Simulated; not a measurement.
Consider AlP in the zinc blende structure (space group F-43m, No. 216; a = 5.508 Å). Axes: x, y, z lie along the cube axes.

Calculations: PBE, spin-orbit coupling left out.

For the base:

* **Band gap**: 1.63 eV
* **Shortest interatomic distance**: 4.507 bohr

Modification: tensile biaxial strain of 1.80 % in the plane normal to [111], as in epitaxy on a mismatched substrate; the out-of-plane cell vector and the atoms relax.

What happens to the band gap, energy relative to the base, shortest interatomic distance and out-of-plane strain?

The band gap shrinks by 0.10 eV, from 1.63 eV to 1.53 eV; the energy rises by 7.5 meV/atom; the shortest interatomic distance rises by 0.004 bohr (4.507 bohr → 4.511 bohr); the out-of-plane strain is -0.90 %.

Stability against distortions was not tested.
